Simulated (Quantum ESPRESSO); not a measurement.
Troubleshooting Quantum ESPRESSO: a failed run on MgAl2O4 (Fd-3m, 14 atoms in the cell). The aim is a self-consistent single point with DFT, PBE, plane waves, GBRV 1.5 ultrasoft (PBE) pseudopotentials.

Input as run:

```fortran
&CONTROL
    calculation = 'scf'
    prefix = 'MgAl2O4'
    outdir = './tmp'
    pseudo_dir = './'
    verbosity = 'high'
    tprnfor = .true.
    tstress = .true.
/
&SYSTEM
    ibrav = 0
    nat = 14
    ntyp = 3
    ecutwfc = 40
    ecutrho = 200
    occupations = 'smearing'
    smearing = 'fd'
    degauss = 0.00147
/
&ELECTRONS
    conv_thr = 1.0d-9
/
ATOMIC_SPECIES
Mg    24.3050  mg_pbe_v1.4.uspp.F.UPF
Al    26.9815  al_pbe_v1.uspp.F.UPF
O     15.9990  o_lda_v1.2.uspp.F.UPF
ATOMIC_POSITIONS {crystal}
Mg    0.25000000    0.25000000    0.25000000
Mg    0.00000000    0.00000000    0.00000000
Al    0.12500000    0.62500000    0.62500000
Al    0.62500000    0.62500000    0.12500000
Al    0.62500000    0.12500000    0.62500000
Al    0.62500000    0.62500000    0.62500000
O     0.86128000    0.86128000    0.86128000
O     0.83384000    0.38872000    0.38872000
O     0.86128000    0.86128000    0.41616000
O     0.38872000    0.83384000    0.38872000
O     0.41616000    0.86128000    0.86128000
O     0.38872000    0.38872000    0.38872000
O     0.86128000    0.41616000    0.86128000
O     0.38872000    0.38872000    0.83384000
K_POINTS {automatic}
7 7 7  0 0 0
CELL_PARAMETERS {angstrom}
   0.00000000     3.99534900     3.99534900
   3.99534900     0.00000000     3.99534900
   3.99534900     3.99534900     0.00000000
```

Log, with long lists cut:

```
           1           4

 %%%%%%%%%%%%%%%%%%%%%%%%%%%%%%%%%%%%%%%%%%%%%%%%%%%%%%%%%%%%%%%%%%%%%%%%%%%%%%
     Error in routine set_dft_from_name (3):
      conflicting values for icorr
 %%%%%%%%%%%%%%%%%%%%%%%%%%%%%%%%%%%%%%%%%%%%%%%%%%%%%%%%%%%%%%%%%%%%%%%%%%%%%%

     stopping ...
```

Task: From the messages shown, name the fault and mend the input.

Result: The fault is potentials made for another functional; here the program stops on it instead of giving results. To fix it, use potentials made for the functional of the run. The program stopped before any SCF iteration.

The sound input it was made from differs as follows (other fixes are possible):
```diff
-O     15.9990  o_lda_v1.2.uspp.F.UPF
+O     15.9990  o_pbe_v1.2.uspp.F.UPF
```

With that input, the run converged in 10 iterations: free energy E − TS -7315.9226 eV; top of the valence band (on the code's own zero) 6.94 eV; gap on the k-point mesh 5.75 eV; pressure 15.31 GPa; largest force (vector length) 0.498 eV/Å (DFT, PBE, plane waves, GBRV 1.5 ultrasoft (PBE) pseudopotentials).

On the sound input: the starting cell comes from a database of computed structures (which also holds hypothetical and non-ambient phases and stackings), without a prior relaxation at this level. Its lattice was rescaled by a random factor within 2.5 % of one. With a pressure of about 15 GPa the cell is away from its equilibrium volume at this level.
